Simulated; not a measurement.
Data:

Host crystal: monoclinic ZrO2, with a band gap (PBE, scalar-relativistic without spin-orbit coupling).

End structure of SiH3 on the 1x1 (100) surface of monoclinic ZrO2 (cut with top plane 2 O), one in a 1x1 cell, started at the site 'bridge O-O (span 5.4 Å)':

```yaml
crystal:
  lattice:
    - [5.24177, 0.00000, 0.00000]
    - [0.00000, 5.37884, 0.00000]
    - [0.00000, 0.00000, 29.00000]
  atoms:
    - { symbol: O, position: [0.19624, 0.87249, 0.33776] }
    - { symbol: O, position: [0.30376, 0.37249, 0.33776] }
    - { symbol: Zr, position: [0.07348, 0.16444, 0.37438] }
    - { symbol: Zr, position: [0.42652, 0.66444, 0.37438] }
    - { symbol: O, position: [0.74107, 0.90195, 0.40069] }
    - { symbol: O, position: [0.75893, 0.40195, 0.40069] }
    - { symbol: O, position: [0.24260, 0.43749, 0.42438] }
    - { symbol: O, position: [0.25740, 0.93749, 0.42438] }
    - { symbol: Zr, position: [0.55443, 0.17422, 0.45111] }
    - { symbol: Zr, position: [0.94557, 0.67422, 0.45111] }
    - { symbol: O, position: [0.66766, 0.50149, 0.48762] }
    - { symbol: O, position: [0.83234, 0.00149, 0.48762] }
    - { symbol: O, position: [0.16154, 0.66947, 0.51383] }
    - { symbol: O, position: [0.32793, 0.17641, 0.51154] }
    - { symbol: Zr, position: [0.05194, 0.99359, 0.54909] }
    - { symbol: Zr, position: [0.44476, 0.49041, 0.54847] }
    - { symbol: O, position: [0.73763, 0.75012, 0.57286] }
    - { symbol: O, position: [0.75148, 0.23517, 0.57828] }
    - { symbol: O, position: [0.23844, 0.25571, 0.60137] }
    - { symbol: O, position: [0.24370, 0.74996, 0.60295] }
    - { symbol: Zr, position: [0.54384, 0.98824, 0.62192] }
    - { symbol: Zr, position: [0.91876, 0.51873, 0.62308] }
    - { symbol: O, position: [0.68068, 0.28543, 0.66825] }
    - { symbol: O, position: [0.76841, 0.78134, 0.66289] }
    - { symbol: Si, position: [0.52959, 0.37495, 0.71571] }
    - { symbol: H, position: [0.70260, 0.49190, 0.75010] }
    - { symbol: H, position: [0.31351, 0.54838, 0.70429] }
    - { symbol: H, position: [0.40928, 0.14643, 0.73573] }
```

Slab: 28 atoms, 9.4 Å thick at the start under the adsorbate (thin: gaps and levels are the slab's own); k 4x4x1, smearing 0.01 eV, dipole-corrected; single point; no symmetry held, on the structure that PBE left; spin-polarised, no spin-orbit, no U, no dispersion correction. The starting moment vanished. With an odd number of electrons (199) and no moment, a band stays partly filled, so the covered slab is a metal in this state. The program's check for a lower electronic state was not made. At the end it is bonded to O. In PBE it is, or lies within 0.03 eV of, the lowest of the starts that converged; the order may differ at this level.

A negative adsorption energy means that the adsorbate is more stable on the surface than in its reference.

Predict the adsorption energy against SiH4(g) − ½ H2(g) at the same level from r2SCAN, at the PBE geometry and the start's symmetry.

-0.046 eV

Predict the change of the step from the bottom to the top vacuum level, against the clean slab from r2SCAN, at the PBE geometry and the start's symmetry.

-1.30 eV
